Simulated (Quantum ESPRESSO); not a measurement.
Output of a Quantum ESPRESSO run (abridged):

```
     G-vector sticks info
     --------------------
     sticks:   dense  smooth     PW     G-vecs:    dense   smooth      PW
     Sum        1757     883    319                35109    12445    2691

     bravais-lattice index     =            7
     lattice parameter (alat)  =      11.0154  a.u.
     unit-cell volume          =     363.5280 (a.u.)^3
     number of atoms/cell      =            2
     number of atomic types    =            1
     number of electrons       =        28.00
     number of Kohn-Sham states=           18
     kinetic-energy cutoff     =      40.0000  Ry
     charge density cutoff     =     320.0000  Ry
     scf convergence threshold =      1.0E-09
     mixing beta               =       0.4000
     number of iterations used =            8  plain     mixing
     Exchange-correlation= SLA  PW   PBE  PBE
                           (   1   4   3   4   0   0   0)

     crystal axes: (cart. coord. in units of alat)
               a(1) = (   0.500000  -0.500000   0.271977 )
               a(2) = (   0.500000   0.500000   0.271977 )
               a(3) = (  -0.500000  -0.500000   0.271977 )

     reciprocal axes: (cart. coord. in units 2 pi/alat)
               b(1) = (  1.000000 -1.000000  0.000000 )
               b(2) = (  0.000000  1.000000  1.838392 )
               b(3) = ( -1.000000  0.000000  1.838392 )

     ./Sn_pbe_v1.uspp.F.UPF
     Pseudo is Ultrasoft + core correction, Zval = 14.0
     Using radial grid of  891 points,  6 beta functions with:
     Q(r) pseudized with  6 coefficients,  rinner =    1.200   1.200   1.200
                                                       1.200   1.200

     atomic species   valence    mass     pseudopotential
     Sn               14.00   118.71000     Sn( 1.00)

     16 Sym. Ops., with inversion, found ( 8 have fractional translation)

     point group D_4h(4/mmm)
     there are 10 classes
   Cartesian axes

     site n.     atom                  positions (alat units)
         1        Sn     tau(   1) = (  -0.5000000   0.0000000   0.1359884  )
         2        Sn     tau(   2) = (   0.0000000   0.0000000   0.0000000  )

   Crystallographic axes

     site n.     atom                  positions (cryst. coord.)
         1        Sn     tau(   1) = ( -0.5000000  0.2500000  0.7500000  )
         2        Sn     tau(   2) = (  0.0000000  0.0000000  0.0000000  )

     number of k points=    59  Methfessel-Paxton smearing, width (Ry)=  0.0200
                       cart. coord. in units 2pi/alat
        k(    1) = (   0.0000000   0.0000000   0.0000000), wk =   0.0039062
        k(    2) = (  -0.1250000   0.0000000   0.2297990), wk =   0.0312500
        k(    3) = (  -0.2500000   0.0000000   0.4595980), wk =   0.0312500
   [... 56 lines left out ...]

     Dense  grid:    35109 G-vectors     FFT dimensions: (  48,  48,  48)

     Smooth grid:    12445 G-vectors     FFT dimensions: (  36,  36,  36)

     Initial potential from superposition of free atoms

     starting charge      25.9999, renormalised to      28.0000

     Self-consistent Calculation

     iteration #  1     ecut=    40.00 Ry     beta= 0.40
     Davidson diagonalization with overlap

---- Real-time Memory Report at c_bands before calling an iterative solver
           156 MiB given to the printing process from OS
            50 MiB allocation reported by mallinfo(arena+hblkhd)
------------------
     ethr =  1.00E-02,  avg # of iterations =  3.2

     total energy              =    -326.23825413 Ry
     estimated scf accuracy    <       2.12160566 Ry

     iteration #  2     ecut=    40.00 Ry     beta= 0.40
     Davidson diagonalization with overlap

---- Real-time Memory Report at c_bands before calling an iterative solver
           191 MiB given to the printing process from OS
            65 MiB allocation reported by mallinfo(arena+hblkhd)
------------------
     ethr =  7.58E-03,  avg # of iterations =  2.0

     total energy              =    -326.44086442 Ry
     estimated scf accuracy    <       0.13210624 Ry

     iteration #  3     ecut=    40.00 Ry     beta= 0.40
     Davidson diagonalization with overlap

---- Real-time Memory Report at c_bands before calling an iterative solver
           192 MiB given to the printing process from OS
            66 MiB allocation reported by mallinfo(arena+hblkhd)
------------------
     ethr =  4.72E-04,  avg # of iterations =  2.2

     total energy              =    -326.47100279 Ry
     estimated scf accuracy    <       0.00495865 Ry

   [... 4 blocks of this kind left out ...]

     iteration #  8     ecut=    40.00 Ry     beta= 0.40
     Davidson diagonalization with overlap

---- Real-time Memory Report at c_bands before calling an iterative solver
           194 MiB given to the printing process from OS
            68 MiB allocation reported by mallinfo(arena+hblkhd)
------------------
     ethr =  5.86E-10,  avg # of iterations =  2.0

     total energy              =    -326.47140813 Ry
     estimated scf accuracy    <          2.0E-09 Ry

     iteration #  9     ecut=    40.00 Ry     beta= 0.40
     Davidson diagonalization with overlap

---- Real-time Memory Report at c_bands before calling an iterative solver
           195 MiB given to the printing process from OS
            68 MiB allocation reported by mallinfo(arena+hblkhd)
------------------
     ethr =  7.21E-12,  avg # of iterations =  1.7

     End of self-consistent calculation

          k = 0.0000 0.0000 0.0000 (  1559 PWs)   bands (ev):

   -10.7869 -10.6978 -10.6603 -10.6423 -10.4902 -10.4902 -10.4793 -10.4793
   -10.3951 -10.2826  -0.2981   7.2684   8.8895   8.8895  13.8537  17.1677
    17.1677  17.8233

     occupation numbers
     1.0000   1.0000   1.0000   1.0000   1.0000   1.0000   1.0000   1.0000
     1.0000   1.0000   1.0000   1.0000   1.0000   1.0000  -0.0000  -0.0000
    -0.0000  -0.0000

          k =-0.1250 0.0000 0.2298 (  1553 PWs)   bands (ev):

   -10.7768 -10.6671 -10.6490 -10.6075 -10.5109 -10.5048 -10.4842 -10.4831
   -10.4007 -10.2928   0.0145   6.9134   8.9211   9.8334  14.3728  15.3166
    15.7907  16.5142

     occupation numbers
     1.0000   1.0000   1.0000   1.0000   1.0000   1.0000   1.0000   1.0000
     1.0000   1.0000   1.0000   1.0000   1.0000   1.0000  -0.0000  -0.0000
    -0.0000  -0.0000

   [... 57 blocks of this kind left out ...]

     the Fermi energy is    10.8672 ev

!    total energy              =    -326.47140813 Ry
     estimated scf accuracy    <          2.2E-10 Ry
     smearing contrib. (-TS)   =      -0.00030902 Ry
     internal energy E=F+TS    =    -326.47109912 Ry

     The total energy is F=E-TS. E is the sum of the following terms:
     one-electron contribution =    -108.76607580 Ry
     hartree contribution      =      75.27991866 Ry
     xc contribution           =     -95.18870150 Ry
     ewald contribution        =    -197.79624048 Ry

     convergence has been achieved in   9 iterations

     Forces acting on atoms (cartesian axes, Ry/au):

     atom    1 type  1   force =     0.00000000   -0.00000000    0.00000000
     atom    2 type  1   force =     0.00000000    0.00000000   -0.00000000

     Total force =     0.000000     Total SCF correction =     0.000000

          total   stress  (Ry/bohr**3)                   (kbar)     P=       29.93
   0.00017240   0.00000000   0.00000000           25.36        0.00        0.00
   0.00000000   0.00017240  -0.00000000            0.00       25.36       -0.00
   0.00000000  -0.00000000   0.00026563            0.00       -0.00       39.08

   JOB DONE.
```

Task: Write an input that gives this output.

Result: Other spellings and defaults could give the same log, and not every line can be read from it. The input that was run (DFT, PBE, plane waves, SSSP 1.1.2 efficiency (PBE) pseudopotentials):

```fortran
&control
   calculation = 'scf'
   prefix = 'sn'
   outdir = './tmp'
   pseudo_dir = './'
   verbosity = 'high'
   tprnfor = .true.
   tstress = .true.
/
&system
   ibrav = 7
   celldm(1) = 11.01544413
   celldm(3) = 0.5439536177
   nat = 2
   ntyp = 1
   ecutwfc = 40
   ecutrho = 320
   occupations = 'smearing'
   smearing = 'methfessel-paxton'
   degauss = 0.019992
/
&electrons
   conv_thr = 1.0d-9
   mixing_beta = 0.4
/
ATOMIC_SPECIES
Sn   118.7100  Sn_pbe_v1.uspp.F.UPF
ATOMIC_POSITIONS crystal
Sn   -0.50000000    0.25000000    0.75000000
Sn    0.00000000    0.00000000    0.00000000
K_POINTS automatic
8 8 8  0 0 0
```

The starting cell comes from a database of computed structures (which also holds hypothetical and non-ambient phases and stackings), without a prior relaxation at this level. Its lattice was rescaled by a random factor within 2.5 % of one.
